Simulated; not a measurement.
Here is the system:

End structure of Si on the 1x1 (110) surface of bcc Ta, one in a 1x1 cell, started at the site 'hollow Ta-Ta-Ta':

```
CELL_PARAMETERS angstrom
      2.87436     0.00000     0.00000
     -0.95812     2.70998     0.00000
      0.00000     0.00000    26.50000
ATOMIC_POSITIONS crystal
  Ta 0.50000 0.50000 0.37115
  Ta 0.00000 0.00000 0.45545
  Ta 0.49911 0.50089 0.54430
  Ta 0.99598 0.00402 0.63196
  Si 0.42927 0.57073 0.71142
```

Model: 5-atom slab, 6.8 Å thick at the start under the adsorbate (thin: gaps and levels are the slab's own), 10x10x1 mesh, Fermi-Dirac 0.1 eV, dipole correction, 2 atoms held, the rest relaxed; start symmetry kept, larger cells not searched; no spin, no spin-orbit, no U, no dispersion correction. At the end it is bonded to 3 Ta. In PBE it is, or lies within 0.03 eV of, the lowest of the starts that converged.

A negative adsorption energy means that the adsorbate is more stable on the surface than in its reference.

Q: Estimate the change of the step from the bottom to the top vacuum level, against the clean slab that PBE returns for this input.

A: 0.58 eV

Q: What change of the work function does PBE give?

A: 0.53 eV

Q: Give the work function of the top face at the level PBE.

A: 5.30 eV

Q: What is the computed adsorption energy per Si atom, against bulk silicon (PBE)?

A: -0.59 eV
